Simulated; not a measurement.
Take K in the bcc (W type) structure (space group Im-3m, No. 229; a = 5.2881 Å; relaxed with 0.1 eV smearing) as the base. Axes: x, y, z lie along the cube axes.

Level of theory: Kohn–Sham DFT with the PBE functional, run with PAW and 420 eV plane waves, without spin-orbit coupling.

The change: tensile biaxial strain of 1.00 % in the plane normal to [001], as in epitaxy on a mismatched substrate; the out-of-plane cell vector and the atoms relax.

Question: What happens to the ratio −ε⊥/ε∥?

Answer: The ratio −ε⊥/ε∥ comes out as 1.63.

Question: Estimate the effect on the in-plane stress.

Answer: The mean in-plane stress (compression positive) comes out as 0.0 GPa.

Stability against distortions was not tested.
